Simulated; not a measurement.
# AlOs under a change: Os → Ru

The reference is AlOs in the CsCl type structure (space group Pm-3m, No. 221; a = 2.993 Å; a cell from a computed database, its experimental status unchecked).

Now apply this change: every Os is replaced by Ru; the structure is relaxed again.

Level of theory: PBEsol, no spin-orbit coupling. Settings: 16×16×16 k-points, 0.05 eV Fermi–Dirac smearing, for the changed cell.

```yaml
volume_per_atom: 13.18 Å³ (base 13.40 Å³)
density: 8.06 g/cm³ (base 13.46 g/cm³)
lattice_parameter_a: 2.976 Å (base 2.993 Å)
space_group: Pm-3m (No. 221) (base Pm-3m (No. 221))
shortest_interatomic_distance: 2.578 Å (base 2.592 Å)
band_gap: zero (base zero)
```

Stability against distortions was not tested. The final runs are not spin-polarised.
